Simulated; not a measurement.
**Point defect Li interstitial in wurtzite BeO**

All values below come from PBE, PAW (plane waves to 420 eV). Cell: 96 sites, 3×2×2; final energies on a 2×2×2 shifted mesh. Site at the start: void with 3Be3O nearest. Energies of charged states are corrected for periodic images (point charge plus alignment at distant sites). Dielectric constants: PBE linear response of the host. A cell of this size leaves errors of a few tenths of an eV.  Spin–orbit coupling is left out. Each state is the lowest found from its start.

The name describes the start; the neighbours show where the added atom ended.

| charge | moment (μB) | largest move off a lattice site (Å) | three nearest neighbours of the added atom at the end (Å; in both states three Be follow at 1.93 and two O at 2.04) | image correction with alignment (eV) |
|---|---|---|---|---|
| +1 | not spin-polarised | 0.17 | O 1.78, O 1.78, O 1.78 | 0.39 |
| 0* | 1.0 | 0.18 | O 1.78, O 1.79, O 1.79 | – |

* At this level the carrier isn't localised at the defect: at charge 0 electrons occupy the conduction band. Such a state is shallow or no state of the defect, and this cell gives it no level.

Flagged in the runs: a host whose relaxation on this sampling wasn't shown to rest.
